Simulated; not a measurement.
We look at the formation energy of Cr2O3 (corundum, R-3c) from the elements. Reaction: 2 Cr (bcc) + 3/2 O2 (gas) → Cr2O3 (corundum). A negative value means that the right-hand side lies lower. The value is per atom of the solid.

Cr2O3 (corundum, R-3c), 10 atoms in the cell; spin state with PBE: moments up on 2 and down on 2 atoms, net moment 0.0 μB a cell, k-point mesh 8×8×8 on the run's own vectors.
```
CELL_PARAMETERS angstrom
     -2.46931     4.27697     0.00000
     -4.93862     0.00000     0.00000
     -2.46931     1.42566     4.60230
ATOMIC_POSITIONS crystal
  Cr 0.34527 0.34527 0.96418
  Cr 0.65472 0.65472 0.03583
  Cr 0.15472 0.15472 0.53583
  Cr 0.84527 0.84527 0.46418
  O  0.25000 0.56146 0.25000
  O  0.75000 0.43854 0.75000
  O  0.56146 0.93854 0.25000
  O  0.43854 0.06146 0.75000
  O  0.93854 0.25000 0.25000
  O  0.06146 0.75000 0.75000
```
Directions of the spins with PBE, in the order of the atoms (0 for none): - + + - 0 0 0 0 0 0.

Cr (bcc, Im-3m), 2 atoms in the cell; spin state with PBE: moments up on 1 and down on 1 atoms, net moment 0.0 μB a cell, k-point mesh 20×20×20 on the run's own vectors. Conventional cell: a = 2.8640 Å, b = 2.8640 Å, c = 2.8640 Å, α = 90.00°, β = 90.00°, γ = 90.00°.

An isolated O2 molecule (triplet) in a box of 11 × 11 × 13 Å.

All numbers come from an electronic-structure code, plane waves with PAW, its PAW set soft_1, cutoff 420 eV, 500 eV for r2SCAN. The structures are at rest with PBE; other levels are single points on them. HSE06 runs on coarser k-point meshes, mended by the PBE difference between the two meshes. Neutral cells; Fermi-Dirac smearing of at most 0.10 eV in the solids, energies taken to zero width. The lattices are those relaxed with PBE, so at other levels the solids can be strained, which adds to the spread. A dispersion term (D3(BJ), or D4 for r2SCAN) was computed beside these levels and is taken off wherever the name lacks it. Space groups of crystals are read within 0.01 Å. Static lattices, no vibrational contributions. No structure search was made; lower ones may exist. No Hubbard U is applied. No search over spin orders was made beyond those shown.

What is the computed value (PBE)?

-1.97 eV/atom, for 2 Cr (bcc) + 3/2 O2 (gas) → Cr2O3 (corundum).

List the value at the remaining levels and say how far they part.


```tsv
Level	value (eV/atom)	less PBE
PBE+D3(BJ)	-1.99	-0.02
r2SCAN+D4	-2.52	-0.55
HSE06+D3(BJ)	-2.42	-0.45
```

The levels shown span 0.55 eV/atom, from r2SCAN+D4 (-2.52) to PBE (-1.97).
